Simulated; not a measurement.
For antifluorite Li2Te, PBE+SOC (plane waves, PAW) gives:

- lattice parameter a = 6.516 Å
- bulk modulus B0 = 25.9 GPa
- band gap at the measured cell = 2.24 eV

Task: What does r²SCAN+SOC (plane waves, PAW) give for the same quantities?

Result: 
- lattice constant a: 6.513 Å (hardly moves)
- bulk modulus: 26.7 GPa (rises by 3.1 %)
- band gap at the measured cell: 2.68 eV (increases by 0.44 eV)

For comparison: lattice constant a 6.517 Å (measured, temperature not stated, not corrected to a static lattice; as tabulated in Syrotyuk et al. (2015), arXiv:1510.06546).

Changes are worked out from the printed values.

Unless a cell is named, each level is at its own relaxed cell (PBE+SOC 23.05, r²SCAN+SOC 23.02 Å³/atom).

Density-functional gaps are differences of (generalised) Kohn–Sham levels.

The program's density-functional and Hartree–Fock values are scalar-relativistic unless marked +SOC, with PAW data made under PBE.
